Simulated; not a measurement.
**A computed series for SnO: response to strain**

Take SnO in the litharge type structure (space group P4/nmm, No. 129; layered, stacked along the Cartesian z axis) as the base.

```
SnO
1.0
    3.83710     0.00000     0.00000
    0.00000     3.83710     0.00000
    0.00000     0.00000     4.75861
Sn O
2 2
Direct
  0.50000   0.00000   0.24344
  0.00000   0.50000   0.75656
  0.00000   0.00000   0.00000
  0.50000   0.50000   0.00000
```

Cartesian axes are those of the cell as printed.

Strains are applied to the cell and any free atomic positions relax; under biaxial strain the out-of-plane vector relaxes too.

All numbers come from PBE-D3(BJ) (PAW, no spin-orbit coupling).

Candidates:
(a) biaxial strain +1.21 %, plane normal [001]
(b) tensor shear ε_yz = +1.38 %
(c) isotropic strain +1.97 %
(d) isotropic strain +5.69 %
(e) biaxial strain −0.73 %, plane normal [001]

Before the change:

* **Pressure**: 0.0 GPa

Notes on the quantities. pressure: mean of the normal stresses, compression positive.

**Question.** Order them by pressure, lowest first.

**Answer.** (d) isotropic strain +5.69 % (-5.7 GPa), (c) isotropic strain +1.97 % (-2.6 GPa), (a) biaxial strain +1.21 %, plane normal [001] (-1.3 GPa), (b) tensor shear ε_yz = +1.38 % (0.0 GPa), (e) biaxial strain −0.73 %, plane normal [001] (0.8 GPa)

No symmetry-breaking start was tried, so stability is untested. No other phases were tried; the real material may already have changed phase under such loads. All final runs are without spin polarisation.
